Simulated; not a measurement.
We look at the energy of the reaction as written. Reaction: cell B → cell A. Negative: the products are lower in energy.

Cell A: a periodic stack of CoSi2 (Fm-3m) and Si layers parallel to (111), with two interfaces per cell, composition Co5Si26, 12.4 Å² in cross-section and 40.5 Å long, its in-plane vectors held at those of CoSi2, so that the Si is strained; spin state with PBE: no moments, k-point mesh 7×7×1.
```yaml
crystal:
  lattice:
    - [3.78976, 0.00000, 0.00014]
    - [-1.89488, 3.28203, -0.00014]
    - [-1.89345, 1.09318, 40.51140]
  atoms:
    - { symbol: Si, position: [0.66285, 0.33715, 0.98833] }
    - { symbol: Co, position: [0.00041, 0.99959, 0.00104] }
    - { symbol: Si, position: [0.34114, 0.65886, 0.02332] }
    - { symbol: Si, position: [0.02036, 0.97964, 0.06092] }
    - { symbol: Co, position: [0.35982, 0.64018, 0.07937] }
    - { symbol: Si, position: [0.69951, 0.30049, 0.09852] }
    - { symbol: Si, position: [0.37899, 0.62101, 0.13688] }
    - { symbol: Co, position: [0.71859, 0.28141, 0.15577] }
    - { symbol: Si, position: [0.05819, 0.94181, 0.17466] }
    - { symbol: Si, position: [0.73767, 0.26233, 0.21302] }
    - { symbol: Co, position: [0.07736, 0.92264, 0.23217] }
    - { symbol: Si, position: [0.41682, 0.58318, 0.25063] }
    - { symbol: Si, position: [0.09604, 0.90396, 0.28822] }
    - { symbol: Co, position: [0.43677, 0.56323, 0.31050] }
    - { symbol: Si, position: [0.77433, 0.22567, 0.32321] }
    - { symbol: Si, position: [0.45617, 0.54383, 0.36826] }
    - { symbol: Si, position: [0.13046, 0.86954, 0.39114] }
    - { symbol: Si, position: [0.14984, 0.85016, 0.44929] }
    - { symbol: Si, position: [0.82324, 0.17676, 0.46954] }
    - { symbol: Si, position: [0.84266, 0.15734, 0.52787] }
    - { symbol: Si, position: [0.51606, 0.48394, 0.54808] }
    - { symbol: Si, position: [0.53548, 0.46452, 0.60640] }
    - { symbol: Si, position: [0.20887, 0.79113, 0.62660] }
    - { symbol: Si, position: [0.22832, 0.77168, 0.68494] }
    - { symbol: Si, position: [0.90171, 0.09829, 0.70514] }
    - { symbol: Si, position: [0.92112, 0.07888, 0.76347] }
    - { symbol: Si, position: [0.59452, 0.40548, 0.78367] }
    - { symbol: Si, position: [0.61394, 0.38606, 0.84201] }
    - { symbol: Si, position: [0.28734, 0.71266, 0.86225] }
    - { symbol: Si, position: [0.30673, 0.69327, 0.92041] }
    - { symbol: Si, position: [0.98101, 0.01899, 0.94329] }
```

Cell B: a periodic stack of composition Co5Si26, 3.21 g/cm³, strained in plane, with a, b and their angle held at those of Si (diamond, Fd-3m); spin state with PBE: no moments, k-point mesh 11×11×1.
```yaml
crystal:
  lattice:
    - [3.86787, 0.00000, 0.00004]
    - [-1.93393, 3.34967, -0.00004]
    - [1.93434, -1.11679, 40.95169]
  atoms:
    - { symbol: Si, position: [0.67090, 0.32910, 0.98738] }
    - { symbol: Co, position: [0.99879, 0.00121, 0.00370] }
    - { symbol: Si, position: [0.32745, 0.67255, 0.01773] }
    - { symbol: Si, position: [0.98045, 0.01955, 0.05870] }
    - { symbol: Co, position: [0.30844, 0.69156, 0.07473] }
    - { symbol: Si, position: [0.63553, 0.36447, 0.09346] }
    - { symbol: Si, position: [0.28943, 0.71057, 0.13171] }
    - { symbol: Co, position: [0.61676, 0.38324, 0.14973] }
    - { symbol: Si, position: [0.94408, 0.05592, 0.16775] }
    - { symbol: Si, position: [0.59799, 0.40201, 0.20599] }
    - { symbol: Co, position: [0.92508, 0.07492, 0.22472] }
    - { symbol: Si, position: [0.25307, 0.74693, 0.24075] }
    - { symbol: Si, position: [0.90607, 0.09393, 0.28173] }
    - { symbol: Co, position: [0.23472, 0.76528, 0.29576] }
    - { symbol: Si, position: [0.56262, 0.43738, 0.31208] }
    - { symbol: Si, position: [0.54328, 0.45672, 0.37023] }
    - { symbol: Si, position: [0.20355, 0.79645, 0.38942] }
    - { symbol: Si, position: [0.18424, 0.81576, 0.44733] }
    - { symbol: Si, position: [0.84449, 0.15551, 0.46660] }
    - { symbol: Si, position: [0.82521, 0.17479, 0.52443] }
    - { symbol: Si, position: [0.48545, 0.51455, 0.54371] }
    - { symbol: Si, position: [0.46616, 0.53384, 0.60153] }
    - { symbol: Si, position: [0.12640, 0.87360, 0.62081] }
    - { symbol: Si, position: [0.10711, 0.89289, 0.67864] }
    - { symbol: Si, position: [0.76735, 0.23265, 0.69792] }
    - { symbol: Si, position: [0.74807, 0.25193, 0.75575] }
    - { symbol: Si, position: [0.40831, 0.59169, 0.77502] }
    - { symbol: Si, position: [0.38903, 0.61097, 0.83285] }
    - { symbol: Si, position: [0.04927, 0.95073, 0.85212] }
    - { symbol: Si, position: [0.02996, 0.97004, 0.91003] }
    - { symbol: Si, position: [0.69023, 0.30977, 0.92923] }
```

Computed with an electronic-structure code (plane waves, PAW), the program's default PAW set, cutoff 420 eV, 500 eV for r2SCAN. The structures are at rest with PBE, within the held lattices; other levels are single points on them. Neutral cells; Fermi-Dirac smearing of at most 0.10 eV in the solids, energies taken to zero width. The lattices are those relaxed with PBE or held as stated, so at other levels the solids can be strained, which adds to the spread. Larger cells are relaxed from a start prepared with the learned potential CHGNet, on a coarser mesh till forces fall under 0.03 eV/Å, which some starts already meet. A dispersion term (D3(BJ), or D4 for r2SCAN) was computed beside these levels and is taken off wherever the name lacks it. The PAW files were made for PBE and serve at the other functionals too. Space groups of crystals are read within 0.01 Å. No zero-point or thermal terms. Cells are local rest points, mostly with their start's symmetry. No correction for cell size. The cells' k-point meshes differ in density, so the last digit is unsettled. Cell A has symmetry R-3m within 0.02 Å and got no random move, so less symmetric positions, which may lie lower, weren't tried. Cell B has symmetry R-3m within 0.02 Å and got no random move, so less symmetric positions, which may lie lower, weren't tried.

Levels: PBE, LDA, PBEsol, RPBE, r2SCAN, r2SCAN+D4.

Question: Is the change downhill or uphill at each level?

Answer: downhill: PBE (-0.57), LDA (-1.28), PBEsol (-1.12), RPBE (-0.30), r2SCAN (-0.69), r2SCAN+D4 (-0.88) (values in eV; within 0.10 eV of zero counts as too close to call). The levels shown span 0.98 eV, from LDA (-1.28) to RPBE (-0.30).

The program is a first-principles code.
